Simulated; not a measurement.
## (ZnS)14/(ZnSe)4 zinc blende (111) superlattice on ZnS

A (111) superlattice of 14 double layers of ZnS and 4 of ZnSe (both in the zinc blende type), in-plane lattice that of ZnS; the cell holds Zn18S14Se4. Offsets are the edge of ZnSe less that of ZnS.

Methods: PBE (plane waves to 420 eV, PAW); r2SCAN (plane waves to 500 eV, PAW); HSE06 (plane waves to 420 eV, PAW). Geometries and values that name no level are of the first. Spin–orbit coupling is left out; PBE gaps are too small against experiment. Its k-point mesh 9×9×1, Fermi–Dirac width 0.01 eV. HSE06 ran on meshes of its own (6×6×2); its edges and gaps are taken over the mesh and over extra points off it, mostly where PBE has its edges.

| Quantity | Value |
|---|---|
| period | 57.67 Å |
| in-plane lattice vector | 3.849 Å |
| strain of bulk ZnSe held on this lattice, in plane and along the normal | -5.04 %, then +3.24 % |
| PBE gap of the superlattice over the mesh and listed points off it | 1.22 eV |
| r2SCAN gap of the superlattice over the mesh and listed points off it | 1.75 eV |
| valence offset, ZnSe less ZnS (PBE) | +0.86 eV |
| valence offset, ZnSe less ZnS (HSE06 edges on the PBE line-up) | +0.96 eV |

```
CELL_PARAMETERS angstrom
      3.84922     0.00000     0.00000
     -1.92461     3.33352     0.00000
      0.00000     0.00000    57.67352
ATOMIC_POSITIONS crystal
  Zn 0.00000 0.00000 0.00009
  S  0.00000 0.00000 0.04075
  Zn 0.33333 0.66667 0.05438
  S  0.33333 0.66667 0.09526
  Zn 0.66667 0.33333 0.10889
  S  0.66667 0.33333 0.14976
  Zn 0.00000 0.00000 0.16339
  S  0.00000 0.00000 0.20426
  Zn 0.33333 0.66667 0.21789
  S  0.33333 0.66667 0.25876
  Zn 0.66667 0.33333 0.27239
  S  0.66667 0.33333 0.31326
  Zn 0.00000 0.00000 0.32689
  S  0.00000 0.00000 0.36776
  Zn 0.33333 0.66667 0.38139
  S  0.33333 0.66667 0.42226
  Zn 0.66667 0.33333 0.43589
  S  0.66667 0.33333 0.47676
  Zn 0.00000 0.00000 0.49038
  S  0.00000 0.00000 0.53125
  Zn 0.33333 0.66667 0.54488
  S  0.33333 0.66667 0.58575
  Zn 0.66667 0.33333 0.59938
  S  0.66667 0.33333 0.64025
  Zn 0.00000 0.00000 0.65388
  S  0.00000 0.00000 0.69475
  Zn 0.33333 0.66667 0.70838
  S  0.33333 0.66667 0.74927
  Zn 0.66667 0.33333 0.76285
  Se 0.66667 0.33333 0.80577
  Zn 0.00000 0.00000 0.82229
  Se 0.00000 0.00000 0.86500
  Zn 0.33333 0.66667 0.88152
  Se 0.33333 0.66667 0.92424
  Zn 0.66667 0.33333 0.94077
  Se 0.66667 0.33333 0.98348
```
